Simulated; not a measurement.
Take Mg₂Sn (space group Fm-3m, No. 225; a = 6.747 Å; relaxed with 0.1 eV smearing) as the base.

Level of theory: PBEsol, PAW, cutoff 420 eV, spin-orbit coupling left out.

Strains are applied to the cell and any free atomic positions relax.

One change was made to it. Results:

```csv
quantity,base,after
pressure,0.0 GPa,3.9 GPa
energy relative to the base (free energy F),0 meV/atom,+21 meV/atom
band gap,zero,zero
```

Question: Name the change that was made.
A) isotropic strain −2.50 %
B) isotropic strain −1.50 %
C) isotropic strain −1.00 %

Answer: A, isotropic strain −2.50 %. For comparison, the energy relative to the base in the other runs: isotropic strain −1.00 % gives +3.2 meV/atom; isotropic strain −1.50 % gives +7.3 meV/atom.

Whether these cells are dynamically stable was not tested.
